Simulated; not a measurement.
Base system: BaS in the rock salt structure (space group Fm-3m, No. 225; a = 6.331 Å).

Structures relaxed with plane-wave PAW DFT at the PBEsol level (unnamed code 420 eV), no SOC.

Base:

Simulated powder pattern, Mo Kα, λ = 0.71073 Å (kinematic, ideal powder, no thermal factors, no anomalous dispersion; the 14 strongest lines at most, above 2 %, up to 2θ = 40°):

```tsv
2θ (°)	I/Imax (%)	hkl
11.16	64	(111)
12.89	100	(200)
18.27	79	(220)
21.46	38	(311)
22.42	30	(222)
25.95	14	(400)
28.32	17	(331)
29.07	41	(420)
31.92	31	(422)
33.91	13	(511)
37.02	9.6	(440)
38.79	13	(531)
39.36	20	(442)
```

Modification: an isotropic linear strain of −2.00 %; the atoms relax in the strained cell.

After the change:

Simulated powder pattern, Mo Kα, λ = 0.71073 Å (kinematic, ideal powder, no thermal factors, no anomalous dispersion; the 14 strongest lines at most, above 2 %, up to 2θ = 40°):

```
2θ (°)  I/Imax (%)    hkl
------  ----------  -----
11.39           64  (111)
13.15          100  (200)
18.64           79  (220)
21.90           38  (311)
22.89           29  (222)
26.49           14  (400)
28.91           17  (331)
29.68           40  (420)
32.59           30  (422)
34.63           13  (511)
37.81          9.4  (440)
39.61           12  (531)
```

The indices refer to the base's conventional cell; one index is shown for lines that coincide.

Whether these cells are dynamically stable was not tested.
